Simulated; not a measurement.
Defect migration in zinc-blende ZnTe: Te vacancy, charge state +2. Level of theory: PBE, PAW (plane waves to 420 eV).

Cell of 64 host sites held at the relaxed PBE lattice; one k-point at (0.250, 0.250, 0.250); Fermi-Dirac width 0.01 eV, spin-restricted; finite-size errors left in. Energies are static. Spin-orbit coupling is left out. The charge state is imposed; whether it is stable for some Fermi level was not computed. Forms of the defect that were not tried may lie lower.

Barriers: single points on a 2×2×2 k-point mesh shifted by half a step at the bands' geometries.

The step: one Te atom jumps into the vacancy from a nearby Te site (strongly reconstructed ends). Atoms about the jump, Cartesian Å from the middle of the jump, before and after:

```
atom     x0     y0     z0     x1     y1     z1
----  -----  -----  -----  -----  -----  -----
Te1    0.00   1.58   1.58   0.00  -1.58  -1.58
Zn2    1.95   0.37   0.37   1.94  -0.37  -0.37
Zn3   -1.50   3.13   0.00  -1.87   3.45  -0.37
Zn4   -1.87   0.36  -3.46  -1.51  -0.01  -3.14
Zn5   -1.50  -0.01   3.13  -1.87  -0.37   3.44
```

Problem. Where do these atoms stand at the saddle point, and how high is it?

Solution. 
```tsv
atom	x	y	z
Te1	-0.52	0.28	-0.06
Zn2	2.00	0.11	0.00
Zn3	-1.49	2.82	-0.23
Zn4	-1.55	0.27	-2.79
Zn5	-1.77	-0.31	3.21
```
It lies 1.53 eV above the start and 1.53 eV above the end. The saddle point's order was not checked. Symmetry-equivalent saddle points exist between the same ends.
